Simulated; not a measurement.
Strongest site found for several adsorbates on TiAl (001) (Al on top).

The numbers are results of PBE (plane waves to 420 eV, PAW), not measurements.

Counted are starts at which the adsorbate stayed whole and on top. "Bonded to" counts periodic images of an atom once: the 8 Å² cell has a single Al in its top layer, so a bridge between two neighbouring Al atoms also reads "Al" there, as for Cl. Thin slabs; no dispersion, zero-point or thermal terms; negative values mean binding.

```json
[
 {"adsorbate, area an adsorbate": "F, 32 Å²", "reference": "½ F2(g)", "bonded to": "Al", "E_ads (eV)": "-4.43", "shortest bond to the host (Å)": "1.71"},
 {"adsorbate, area an adsorbate": "C, 32 Å²", "reference": "an atom of graphite", "bonded to": "4 Al + Ti", "E_ads (eV)": "0.45", "shortest bond to the host (Å)": "2.01"},
 {"adsorbate, area an adsorbate": "Cl, 8 Å²", "reference": "½ Cl2(g)", "bonded to": "Al", "E_ads (eV)": "-1.48", "shortest bond to the host (Å)": "2.28"},
 {"adsorbate, area an adsorbate": "N, 32 Å²", "reference": "½ N2(g)", "bonded to": "4 Al + Ti", "E_ads (eV)": "-1.06", "shortest bond to the host (Å)": "?"},
 {"adsorbate, area an adsorbate": "Cu, 32 Å²", "reference": "an atom of fcc Cu", "bonded to": "4 Al + Ti", "E_ads (eV)": "0.12", "shortest bond to the host (Å)": "2.45"},
 {"adsorbate, area an adsorbate": "H, 32 Å²", "reference": "½ H2(g)", "bonded to": "Al", "E_ads (eV)": "?", "shortest bond to the host (Å)": "1.62"},
 {"adsorbate, area an adsorbate": "F, 8 Å²", "reference": "½ F2(g)", "bonded to": "Al", "E_ads (eV)": "-4.43", "shortest bond to the host (Å)": "?"},
 {"adsorbate, area an adsorbate": "H, 8 Å²", "reference": "½ H2(g)", "bonded to": "Al", "E_ads (eV)": "-0.07", "shortest bond to the host (Å)": "?"},
 {"adsorbate, area an adsorbate": "Cl, 32 Å²", "reference": "½ Cl2(g)", "bonded to": "2 Al", "E_ads (eV)": "-2.56", "shortest bond to the host (Å)": "2.42"}
]
```

Q: Some entries are withheld; supply them.

A: 
- N, 32 Å², shortest bond to the host (Å): 2.00
- H, 32 Å², E_ads (eV): -0.26
- F, 8 Å², shortest bond to the host (Å): 1.89
- H, 8 Å², shortest bond to the host (Å): 1.59
